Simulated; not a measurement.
Consider a 16-atom supercell of LiCl in the rock salt structure (space group Fm-3m, No. 225; a = 5.1123 Å) at its relaxed geometry.

Method: Kohn–Sham DFT with the r2SCAN functional, run with PAW and 500 eV plane waves, without spin-orbit coupling.

Before the change:

| Property | Value |
|---|---|
| Pressure | 0.0 GPa |
| Mean distance from the defect site to its nearest host atoms | 4.83 bohr |

Modification: a neutral K on a Li site, atoms relaxed at fixed cell, starting from a slightly rattled geometry.

Tabulated Pauling electronegativity and covalent radius: Li 0.98, 1.28 Å; K 0.82, 2.03 Å.

### Question
How does this affect the pressure?

### Answer
The pressure goes from zero to 4.7 GPa.

### Question
Estimate the effect on the mean distance from the defect site to its nearest host atoms.

### Answer
The mean distance from the defect site to its nearest host atoms grows by 0.35 bohr to 5.18 bohr.

In so small a cell the defect repeats every few ångströms: this is an ordered compound, not a dilute defect. The defect cell was run spin-polarised and ends with 0.0 μB, as expected when closed-shell K⁺ replaces Li⁺.
